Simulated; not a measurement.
Antifluorite Na2Te was calculated with revPBE (plane waves, PAW).

Run with plane-wave cutoff 520 eV, scalar-relativistic PAW data made under PBE.

Computed at the level's own relaxed cell.

Task: Estimate the equilibrium volume per atom and lattice parameter a that the calculation returns.

Result: 
equilibrium volume per atom: 34.37 Å³/atom
lattice parameter a: 7.443 Å

Note: the volume lies 6 % above that of the published cell.

Spin–orbit coupling is not included.

Static lattice: no zero-point or thermal effects.

Cost on a shared machine: around 60 core-seconds (rough).

The program is a code for electronic structure.
